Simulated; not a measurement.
```yaml
crystal:
  lattice:
    - [4.21409, 0.00236, -0.05582]
    - [0.00054, 4.20963, 0.20196]
    - [-1.44629, 0.02525, 28.13881]
  atoms:
    - { symbol: In, position: [0.08202, 0.15893, 0.16126] }
    - { symbol: In, position: [0.53564, 0.53517, 0.05553] }
    - { symbol: In, position: [0.17358, 0.08707, 0.37378] }
    - { symbol: In, position: [0.62866, 0.62214, 0.26751] }
    - { symbol: In, position: [0.92189, 0.01972, 0.57386] }
    - { symbol: In, position: [0.72314, 0.55118, 0.48051] }
    - { symbol: P, position: [0.05820, 0.67711, 0.10772] }
    - { symbol: P, position: [0.15205, 0.60430, 0.32144] }
    - { symbol: P, position: [0.60542, 0.13924, 0.21518] }
    - { symbol: P, position: [0.25231, 0.53117, 0.53934] }
    - { symbol: P, position: [0.69714, 0.06866, 0.42776] }
    - { symbol: Ba, position: [0.89264, 0.96947, 0.72280] }
    - { symbol: Zr, position: [0.35742, 0.49535, 0.64600] }
    - { symbol: O, position: [0.83768, 0.49703, 0.64125] }
    - { symbol: O, position: [0.30341, 0.99664, 0.64247] }
    - { symbol: O, position: [0.38137, 0.47228, 0.71682] }
    - { symbol: Ba, position: [0.95527, 0.91249, 0.87691] }
    - { symbol: Zr, position: [0.42067, 0.44423, 0.79695] }
    - { symbol: O, position: [0.91664, 0.44796, 0.79099] }
    - { symbol: O, position: [0.41538, 0.94751, 0.79110] }
    - { symbol: O, position: [0.45122, 0.42470, 0.86930] }
    - { symbol: Zr, position: [0.48488, 0.38447, 0.94568] }
    - { symbol: O, position: [0.98205, 0.39521, 0.93975] }
    - { symbol: O, position: [0.48249, 0.89951, 0.94073] }
```

The first 11 atoms are the substrate (InP-zb), the rest the film (BaZrO3-c).

Level of theory: PBE (plane waves to 420 eV, PAW). Spin–orbit coupling is left out; PBE gaps are too small against experiment. Its k-point mesh 6×6×1, Fermi–Dirac width 0.05 eV.

Problem. Describe the bonding at the interfaces and give the slope of the mean potential energy in the substrate.

Solution. A periodic stack without vacuum, cubic BaZrO3 (0 0 1) on zinc-blende InP (0 0 1) (film strained to the substrate, faces as cut): substrate slab In6P5, film Ba2Zr3O8, surface cells [[1, 0], [1, 1]] and [[0, 1], [-1, 0]], film strained by -0.3 and -0.3 %, faces In/In and OZr/OZr as cut (like faces can put a slab off its formula).
```
Quantity                                                                                           Result
--------------------------------------------------------------------------------  -----------------------
interface area                                                                                    17.8 Å²
period                                                                                            28.08 Å
gaps between the outermost planes at the two interfaces                                   1.89 and 3.08 Å
In–Zr contacts across the interfaces within 1.22 times the sum of covalent radii           5, mean 3.53 Å
Ba–In contacts across the interfaces within 1.22 times the sum of covalent radii           1, mean 4.20 Å
In–O contacts across the interfaces within 1.22 times the sum of covalent radii            1, mean 2.43 Å
P–Zr contacts across the interfaces within 1.22 times the sum of covalent radii            1, mean 3.01 Å
spin-polarised check at this geometry                                             falls back to no moment
slope of the mean potential energy in the substrate                                        -5.6 MV/cm × e
```
